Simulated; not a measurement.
Take TaP (space group P-6m2, No. 187; a = 3.283 Å, c = 3.316 Å; a cell from a computed database, its experimental status unchecked; relaxed with 0.1 eV smearing) as the base. Axes: x lies along a and z along c of the hexagonal cell.

The values are results of PBEsol (plane waves to 420 eV, PAW, no spin-orbit coupling), not measurements.

For the base:

```
Item                             Value
-----------------------------  -------
Shortest interatomic distance  2.518 Å
Pressure                       0.0 GPa
Band gap                          zero
```

It is then changed as follows: a pure shear with ε_xy = ε_yx = -0.0158, atoms relaxed at fixed cell.

Problem. How does this affect the energy relative to the base, shortest interatomic distance, pressure and band gap?

Solution. The energy grows by 4.5 meV/atom; the shortest interatomic distance falls by 0.007 Å, from 2.518 Å to 2.511 Å; the pressure (mean of the normal stresses, compression positive) is nearly the same (0.0 GPa against 0.1 GPa); the band gap is still zero.

Spin-orbit coupling, missing from the scalar runs, can matter with Ta. The cells carry an imposed strain or load. Whether these cells are dynamically stable was not tested. All final runs are without spin polarisation. A zero or small gap of TaP can be the functional's error rather than a property of the material.

The program is an electronic-structure code.
